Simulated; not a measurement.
Input and output of a self-consistent single point for MoS2 (P1, 3 atoms in the cell) (unnamed code).

Method: PBE0 (plane waves, PAW; the unnamed code).

```
MoS2
1.0
    1.59215     0.91923     6.48210
   -1.59215     0.91923     6.48210
    0.00000    -1.83846     6.48210
Mo S
1 2
Cartesian
 -0.02650  -0.01019  19.43512
  0.03108   0.00551   8.02887
 -0.00457   0.00468   4.93393
```

Reference input (self-consistent single point, DFT, PBE0, plane waves, default PAW files): basis.ecutwfc = 420 eV; kpoints.mp_grid.grid = 5 5 5; hamiltonian.xc = pbe0; hamiltonian.pseudopotentials = {kind: paw}, with the files named one by one; scf.occupations.method = fixed. This run's input differs from it in these lines:

Unnamed-code input:
```diff
@@ -13,3 +13,3 @@
 kpoints:
-  mp_grid: { grid: [5, 5, 5] }
+  mp_grid: { grid: [6, 6, 6] }
 hamiltonian:
```

Output (repeated stretches shortened):

```
   [... inner SCF lines left out ...]
SCF 1 stopped early in 5 iterations: F = -6762.775640 eV  dr2 = 1.50e-5
Functional: x = 0.75 pbe(κ = 0.804, μ = 0.2195149727645171) + 0.25 exact, c = pbe(β = 0.06672455060314922)
Exchange kernel: α = 0.2500, full range, Wigner–Seitz truncation, v(0) = 17162.7934 eV·Å³, q-mesh 6×6×6, nearest image of the exchange supercell L = 19.11 Å, …
SCF 2 stopped early in 8 iterations: F = -6765.770166 eV  dr2 = 4.59e-6
hybrid outer 1: dexx = +1.386e-2 eV, tail = 2.21e-5 eV
Exchange kernel: α = 0.2500, full range, Wigner–Seitz truncation, v(0) = 17162.7934 eV·Å³, q-mesh 6×6×6, nearest image of the exchange supercell L = 19.11 Å, …
SCF 3 converged in 6 iterations: F = -6765.770142 eV  dr2 = 3.12e-10
hybrid outer 2: dexx = +2.320e-6 eV, tail = 1.11e-8 eV, Δε = 2.44e-3 eV (about 5.83e-5 eV left of the loop's levels), ΔF = 4.60e-3 eV/Å (tail 4.84e-4)
hybrid SCF converged: 2 outer / 14 inner (+5 warm-up), last move |dexx| = 2.32e-6 eV, tail = 1.11e-8 eV
Stability not checked (fock_operator)
Free energy (F): -6765.770142 eV
Frozen-core exchange: fock
Internal energy: -6765.770142 eV  (E = F + TS)
E sigma→0 (E₀):  -6765.770142 eV
Fermi energy:    9.112378 eV
--- Forces (eV/Å), atoms counted from 1 ---
  atom   1  Mo     0.85164705     0.33770210     0.30873320
  atom   2  S     -0.59815531    -0.17975823    -0.37211344
  atom   3  S     -0.25347455    -0.15794129     0.06335200
--- Stress (GPa, compression-positive) ---
       -3.224054       0.581181      -1.500948
        0.581181      -3.668012      -0.105181
       -1.500948      -0.105181      -1.109453
  P = ⅓ Tr σ = -2.6672 GPa (-26.672 kbar)
  The stress holds the Pulay correction. Without it, at fixed plane waves, as pw.x and ABINIT print it: P = -2.6860 GPa
```

The run converged, with 19 iterations in all over 3 SCF loops. Against the reference run the free energy hardly moves (within 1 meV/atom), the pressure hardly changes (-2.66 to -2.67 GPa), the largest force stays at 0.967 eV/Å and the gap on the mesh goes from 2.476 to 2.183 eV.

The starting cell comes from a database of computed structures (which also holds hypothetical and non-ambient phases and stackings), without a prior relaxation at this level. Its atoms were displaced at random from the sites of space group no. 160. The unnamed code's pressure includes its estimate of the finite-basis (Pulay) stress.

Cost on one core of a shared machine: roughly 8 min.
